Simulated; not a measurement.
A 52-atom cell of Ni vacancy + Al vacancy in NiAl (Pm-3m), charge 0, off equilibrium (a step of a relaxation). Level of theory: PBE, PAW (plane waves to 420 eV). 4×4×4 shifted k-points, no spin polarisation. The relaxation began from host sites. No random moves were made, so the site's symmetry is held.

```
52
Lattice="8.679 0.000 0.000 0.000 8.679 0.000 0.000 0.000 8.679" Properties=species:S:1:pos:R:3 pbc="T T T"
Al     1.446     1.446     4.340
Ni     0.000     0.000     2.893
Al     1.446     1.446     7.232
Ni     0.000     0.000     5.786
Al     1.446     4.340     1.446
Ni     0.000     2.893     0.000
Al     1.446     4.340     4.340
Ni     0.000     2.893     2.893
Al     1.446     4.340     7.232
Ni     0.000     2.893     5.786
Al     1.446     7.232     1.446
Ni     0.000     5.786     0.000
Al     1.446     7.232     4.340
Ni     0.000     5.786     2.893
Al     1.446     7.232     7.232
Ni     0.000     5.786     5.786
Al     4.340     1.446     1.446
Ni     2.893     0.000     0.000
Al     4.340     1.446     4.340
Ni     2.893     0.000     2.893
Al     4.340     1.446     7.232
Ni     2.893     0.000     5.786
Al     4.340     4.340     1.446
Ni     2.893     2.893     0.000
Al     4.340     4.340     4.340
Ni     2.893     2.893     2.893
Al     4.340     4.340     7.232
Ni     2.893     2.893     5.786
Al     4.340     7.232     1.446
Ni     2.893     5.786     0.000
Al     4.340     7.232     4.340
Ni     2.893     5.786     2.893
Al     4.340     7.232     7.232
Ni     2.893     5.786     5.786
Al     7.232     1.446     1.446
Ni     5.786     0.000     0.000
Al     7.232     1.446     4.340
Ni     5.786     0.000     2.893
Al     7.232     1.446     7.232
Ni     5.786     0.000     5.786
Al     7.232     4.340     1.446
Ni     5.786     2.893     0.000
Al     7.232     4.340     4.340
Ni     5.786     2.893     2.893
Al     7.232     4.340     7.232
Ni     5.786     2.893     5.786
Al     7.232     7.232     1.446
Ni     5.786     5.786     0.000
Al     7.232     7.232     4.340
Ni     5.786     5.786     2.893
Al     7.232     7.232     7.232
Ni     5.786     5.786     5.786
```

Which atoms (counted from 1) feel the largest forces, and how much energy is released by the end of this relaxation?


```csv
atom,Fx,Fy,Fz,size (eV/Å)
Al3,-0.18,-0.18,0.45,0.51
Al11,-0.18,0.45,-0.18,0.51
Al35,0.45,-0.18,-0.18,0.51
```
Relaxation lowers the energy by 0.25 eV.
